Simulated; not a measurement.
## Step by step: adsorption energy of CH4 on slab B, per molecule

Subject: the adsorption energy of CH4 on slab B, per molecule. Reaction: cell B + CH4 (gas) → cell A. Negative: the products are lower in energy.

A: a slab of Au (fcc, Fm-3m) cut along (111), 17 atoms, hexagonal cell of 5.02 Å (21.9 Å²), symmetry P3, 11.8 Å thick under 16 Å of vacuum, in-plane vectors held at the crystal's; planes from bottom to top: Au3 × 4 | CH3 | H, its two faces unlike (dipole correction applied); added, foreign or displaced atoms, above the top plane: CH4 with no bond to the solid, its nearest contact C···Au 3.49 Å; against B it holds CH4 more, on a cell with three atoms a plane. Spin state of A with PBE: run without spin.

B: a slab of Au (fcc, Fm-3m) cut along (111), 12 atoms, hexagonal cell of 5.02 Å (21.9 Å²), symmetry P-3m1, 7.2 Å thick under 16 Å of vacuum, in-plane vectors held at the crystal's; planes from bottom to top: Au3 × 4; all atoms within 0.5 Å of the crystal's sites, so no reconstruction; spin state with PBE: run without spin.

The program with PAW potentials; structures come from PBE+D3(BJ) relaxations, nuclei static, no net charge. The program runs with its PAW set soft_1. Other levels take these structures. The lattices are those relaxed with PBE+D3(BJ), so at other levels the solids can be strained, which adds to the spread. A dispersion term (D3(BJ), or D4 for r2SCAN) was computed beside these levels and is taken off wherever the name lacks it. Spin-orbit coupling is left out. The added species isn't bonded to the surface, so the value hangs on the treatment of dispersion. Cell A has symmetry P3 and got no random move, so less symmetric positions, which may lie lower, weren't tried.

Total energies of the cells in eV, at zero smearing width. They compare only within one column; the weights balance every element.

```json
[
 {"cell": "A: Au(111) slab with CH4", "atoms": "17", "weight": "+1", "PBE": "-158128.35115", "RPBE": "-158301.27811"},
 {"cell": "B: Au(111) slab", "atoms": "12", "weight": "−1", "PBE": "-157812.65383", "RPBE": "-157983.72804"},
 {"cell": "CH4 (gas)", "atoms": "5", "weight": "−1", "PBE": "-315.71264", "RPBE": "-317.64641"}
]
```

PBE: (-158128.35115) − (-157812.65383) − (-315.71264) = 0.015 eV.

RPBE: (-158301.27811) − (-157983.72804) − (-317.64641) = 0.096 eV.

What follows from the PBE value: Per mole of the reaction as written, 0.015 eV × 96.485 = 1.4 kJ.
